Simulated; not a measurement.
Defect migration in fcc Al: Nb-vacancy pair (Nb on one host Al site, one Al site vacant), neutral cell. The step: Nb and the vacancy change places (Nb-vacancy distance between ideal sites 2.86 Å throughout); the atom moves 3.00 Å along (0.00, 0.53, 0.53) of the unit cell; the moving atom starts with neighbours Al at 2.80, 4 Al at 2.82, 6 Al at 2.83 Å and ends with Al at 2.80, 4 Al at 2.82, 6 Al at 2.83 Å. DFT values are from the program (plane-wave PAW, 420 eV unless said) in a cell of 32 host sites, spin-restricted, static, with no finite-size correction. Forms of the defect that were not tried may lie lower. For the PBE band: the saddle point's order was not checked, and it lies on a symmetry element of the cell, where a band can be held.

```
Level                                                                           Forward barrier (eV)  Cost of the band or of the saddle's single point
------------------------------------------------------------------------------  --------------------  ------------------------------------------------
CHGNet universal potential (has no charge state), its own band                                  0.78                                                 -
PBE, a 3×3×3 k-point mesh shifted by half a step, band relaxed                                  1.63                    around 23 core-minutes (rough)
PBE, a 5×5×5 k-point mesh shifted by half a step, same geometries                               1.53                       very roughly 3 core-minutes
r2SCAN at 500 eV, a 3×3×3 k-point mesh shifted by half a step, same geometries                  1.79                   around 120 core-seconds (rough)
```

The program is a first-principles code.
